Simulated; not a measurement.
Here is the system:

```
CELL_PARAMETERS angstrom
      0.00000     2.19040     2.19040
      2.19040     0.00000     2.19040
      2.19040     2.19040     0.00000
ATOMIC_POSITIONS crystal
  P  0.75000 0.75000 0.75000
  B  0.00000 0.00000 0.00000
```

No spin polarisation.

Method: r2SCAN (PAW, no SOC), earlier PAW set. Γ-centred 12×12×12 mesh, Fermi–Dirac width 0.05 eV.

**Question.** What space group does the calculation give?

**Answer.** F-43m (No. 216).

**Question.** Estimate the hole mass (degenerate bands, along [100]).

**Answer.** 0.23, 0.23, 0.37 mₑ (at Γ).

The levels and masses belong to the bands next to the band gap. The cells carry an imposed strain or load. Effective masses come from finite differences of ±0.01 Å⁻¹. No phonon test of stability was made. The cell was made from BP in the zinc blende structure (space group F-43m, No. 216) by this change: isotropic strain −3.43 %.
